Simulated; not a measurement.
Substrate model: Si(100) surface of dimers buckled in the p(2x2) pattern, one row of 4 dimers, 5 layers, bottom layer H-capped and fixed; cell 7.7 x 15.3 Å; about 6 Å thick over the host's atoms, 24 atoms held; the lower dihydride is canted and the layers over it are shifted sideways by a few tenths of an Å, alike in all states. Method: PBE-D3(BJ) (plane waves to 420 eV, PAW). Sampling: 2x1x1 k points. The slab states were run without spin polarisation. A thicker slab, a larger cell or a denser mesh can move such energies by a tenth of an eV or more. No zero-point or entropy terms are included. Each state was relaxed from one prepared geometry.

One BH3 a cell is brought to Si(100) with buckled dimers. Relaxed result near the molecule:

```
atom    x (Å)  y (Å)  z (Å)
------  -----  -----  -----
Si(28)  1.643  8.319  7.639
Si(30)  3.989  8.306  7.331
B(a0)   2.840  8.302  9.286
H(a1)   4.195  8.290  8.949
H(a2)   2.810  7.255  9.880
H(a3)   2.828  9.348  9.882
```

Question: What is the energy change on arrival against the free BH3 and the slab before, and how much of it is dispersion?

Answer: -2.13 eV (negative: bound); the D3 term gives -0.12 eV of it. Bonds to the surface: Si(28)-B(a0) 2.04 Å, Si(30)-B(a0) 2.27 Å, Si(30)-H(a1) 1.63 Å. A bond of the molecule or of the site has already stretched, broken or formed on arrival.

Here BH3 is the monomer.
